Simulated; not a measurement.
The parent structure is PbSe in the rock salt structure (space group Fm-3m, No. 225; a = 6.218 Å). Axes: x, y, z lie along the cube axes.

Calculations: PBE (PAW; 420 eV plane waves; no SOC).

Base values:

```
Property   Result
--------  -------
Band gap  0.43 eV
```

Now apply this change: compressive biaxial strain of 1.50 % in the plane normal to [001], as in epitaxy on a mismatched substrate; the out-of-plane cell vector and the atoms relax.

**Question.** How does this affect the energy relative to the base and band gap?

**Answer.** The energy increases by 5.6 meV/atom; the band gap falls by 0.09 eV, from 0.43 eV to 0.34 eV.

With Pb present, leaving out spin-orbit coupling can change the band edges. Whether these cells are dynamically stable was not tested.
